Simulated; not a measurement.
Starting structure for CO on the 1x1 (0001) surface of corundum (cut with top plane Al), one in a 1x1 cell, started at the site 'hollow Al-O-O-O over O at depth 2.3 Å'.

Host crystal: corundum, with a band gap (PBE, scalar-relativistic without spin-orbit coupling).

```yaml
crystal:
  lattice:
    - [4.80875, 0.00000, 0.00000]
    - [-2.40438, 4.16450, 0.00000]
    - [0.00000, 0.00000, 27.50000]
  atoms:
    - { symbol: Al, position: [0.66667, 0.33333, 0.37743] }
    - { symbol: O, position: [0.65631, 0.68187, 0.38078] }
    - { symbol: O, position: [0.31813, 0.97443, 0.38078] }
    - { symbol: O, position: [0.02557, 0.34369, 0.38078] }
    - { symbol: Al, position: [0.00000, 0.00000, 0.41229] }
    - { symbol: Al, position: [0.33333, 0.66667, 0.42276] }
    - { symbol: O, position: [0.31288, 0.31024, 0.45957] }
    - { symbol: O, position: [0.99736, 0.68712, 0.45957] }
    - { symbol: O, position: [0.68976, 0.00264, 0.45957] }
    - { symbol: Al, position: [0.66667, 0.33333, 0.49258] }
    - { symbol: Al, position: [0.00000, 0.00000, 0.50742] }
    - { symbol: O, position: [0.97691, 0.33070, 0.54043] }
    - { symbol: O, position: [0.66930, 0.64621, 0.54043] }
    - { symbol: O, position: [0.35379, 0.02309, 0.54043] }
    - { symbol: Al, position: [0.33333, 0.66667, 0.57724] }
    - { symbol: Al, position: [0.66667, 0.33333, 0.58771] }
    - { symbol: O, position: [0.64110, 0.98964, 0.61922] }
    - { symbol: O, position: [0.34854, 0.35890, 0.61922] }
    - { symbol: O, position: [0.01036, 0.65146, 0.61922] }
    - { symbol: Al, position: [0.00000, 0.00000, 0.62257] }
    - { symbol: C, position: [0.32055, 0.99482, 0.69166] }
    - { symbol: O, position: [0.32055, 0.99482, 0.73348] }
```

These are PBE (plane waves to 420 eV, PAW) values and carry that method's errors.

Model: 22-atom slab, 6.7 Å thick at the start under the adsorbate (thin: gaps and levels are the slab's own), 6x6x1 mesh, Fermi-Dirac 0.01 eV, dipole correction, 9 atoms held, the rest relaxed; no symmetry held; no spin, no spin-orbit, no U, no dispersion correction. Held atoms (counted from 1): 1, 2, 3, 4, 5, 6, 7, 8, 9.

Problem. Which atoms move most when this structure relaxes, how far, and what energy is gained?

Solution. the energy falls by 0.86 eV. At the end it is bonded to Al. In PBE it is, or lies within 0.03 eV of, the lowest of the starts that converged. Moves over a fifth of the largest (Å, atoms counted from 1):

```json
[
 {"atom": "C21", "Δx": "-1.23", "Δy": "-0.39", "Δz": "0.37"},
 {"atom": "O22", "Δx": "-0.90", "Δy": "-0.81", "Δz": "0.22"}
]
```

Path of the relaxation:

```csv
step,E − E_final (eV),largest force component (eV/Å)
1,0.863,2.242
4,0.213,3.636
7,0.016,0.264
10,0.004,0.043
13,0.002,0.062
16,0.001,0.126
19,0.000,0.060
23,0.000,0.004
```
